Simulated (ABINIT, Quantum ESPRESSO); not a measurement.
An ABINIT input for a self-consistent single point of FeAs2 (P1, 6 atoms in the cell) (DFT, LDA (PW92), plane waves, PAW (JTH v2.0 LDA PAW)):

```
# FeAs2, JTH v2.0 LDA PAW
pp_dirpath "./"
pseudos "Fe.LDA_PW-JTH.xml, As.LDA_PW-JTH.xml"
acell 9.9136922224 11.2631834425 5.4308461150
rprim
         1.0000000000    0.0000000000    0.0000000000
         0.0000000000    1.0000000000    0.0000000000
         0.0000000000    0.0000000000    1.0000000000
natom 6
ntypat 2
znucl 26 33
typat 1 1 2 2 2 2
xcart
         0.0251235729    5.9316407451    0.0082049274
         2.5391386305    2.9785603428    1.4290167128
         0.9771228477    2.1624929806    2.8266219173
         4.3376853240    3.8138017327    0.0117972774
         3.5380432854    0.8719742258    1.4177597249
         1.6981363395    5.1022940128    1.4913023141
      Angstrom
ecut 30 Ha
pawecutdg 60 Ha
pawxcdev 0
occopt 3
tsmear 0.01 eV
nband 58
kptopt 1
ngkpt 3 3 5
nshiftk 1
shiftk 0 0 0
nstep 50
tolvrs 1.0e-12
prtwf 0
prtden 0
```

Problem. Translate this input to Quantum ESPRESSO.

Solution. This is the input that was run; spellings and numerical settings could be chosen otherwise.

```fortran
&control
  calculation = 'scf',
  prefix = 'FeAs2',
  outdir = './tmp',
  pseudo_dir = './',
  tprnfor = .true.,
  tstress = .true.,
/
&system
  ibrav = 0,
  nat = 6,
  ntyp = 2,
  ecutwfc = 55,
  ecutrho = 330,
  occupations = 'smearing',
  smearing = 'fermi-dirac',
  degauss = 0.000734986,
/
&electrons
  conv_thr = 1e-10,
/
ATOMIC_SPECIES
Fe    55.8450  Fe.pz-n-rrkjus_psl.1.0.0.UPF
As    74.9216  As.pz-n-rrkjus_psl.1.0.0.UPF
CELL_PARAMETERS angstrom
   5.246100000     0.000000000     0.000000000
   0.000000000     5.960220000     0.000000000
   0.000000000     0.000000000     2.873880000
ATOMIC_POSITIONS crystal
Fe    0.004789000   -0.004795000    0.002855000
Fe    0.484005000    0.499740000    0.497243000
As    0.186257000    0.362821000   -0.016444000
As    0.826840000    0.639876000    0.004105000
As    0.674414000    0.146299000    0.493326000
As    0.323695000    0.856058000    0.518916000
K_POINTS automatic
3 3 5  0 0 0
```

Basis, cutoffs, solver keys and any potentials are the target program's own. This input uses DFT, LDA (PZ), plane waves, PSlibrary ultrasoft (LDA) pseudopotentials. LDA parametrisations can differ slightly between programs.

The starting cell comes from a database of computed structures (which also holds hypothetical and non-ambient phases and stackings), without a prior relaxation at this level. Its atoms were displaced at random from the sites of space group no. 58.
